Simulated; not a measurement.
SiC (F-43m), the program with PBEsol, rigid bands: N_v = 1.63e20 cm⁻³ at 300 K and a hole conductivity mass of 0.682 mₑ.

Task: For 1e17 holes per cm³ at 300 K, place the Fermi level, estimate the Seebeck coefficient of a parabolic band with constant τ, and give mobility and conductivity for τ = 50 fs.

Result: The level lies k_BT ln(N_v/p) = 0.191 eV above the valence-band maximum. S ≈ +(k_B/e)[ln(N_v/p) + 5/2] = 853 μV/K, against 839 μV/K from the full bands (mean over directions). μ = eτ/m = 129 cm²/(V·s) and σ = peμ = 2.07 S/cm. τ is assumed, not computed.

Band transport and this doping are assumed; polarons and phonon drag are left out. Spin-orbit coupling is left out; where it splits the top of the valence band, N_v and the p-type Seebeck coefficient come out somewhat high without it.
